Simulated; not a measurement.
## Effect of pressure −2 GPa on BaRuO3

Consider BaRuO₃ in the cubic perovskite structure (space group Pm-3m, No. 221; a = 3.974 Å; ferromagnetic; a cell from a computed database, its experimental status unchecked).

Now apply this change: a negative pressure, −2 GPa.

Calculations: PBEsol (PAW; 420 eV plane waves; without spin-orbit coupling). Settings: 12×12×12 k-points, 0.05 eV Fermi–Dirac smearing.

Volume per atom: 12.71 Å³ (base 12.56 Å³)
Density: 7.48 g/cm³ (base 7.58 g/cm³)
Lattice parameter a: 3.991 Å (base 3.974 Å)
Enthalpy H = E + PV relative to the base's energy: -0.16 eV/atom
Band gap: zero (base zero)
Magnetic state: ferromagnetic (base ferromagnetic)
Largest site moment: 0.78 μB (base 0.71 μB)

The magnetic state is the one reached from the starting moments; the real material's order can differ, and small cells can't hold many antiferromagnetic ones. Load acts through the strain it causes; cell and atoms are relaxed under it. Whether these cells are dynamically stable was not tested. No Hubbard U is applied, and correlation can decide whether such a compound is a metal. Many cubic perovskites are stable only at high temperature; tilts and polar distortions were not tested.
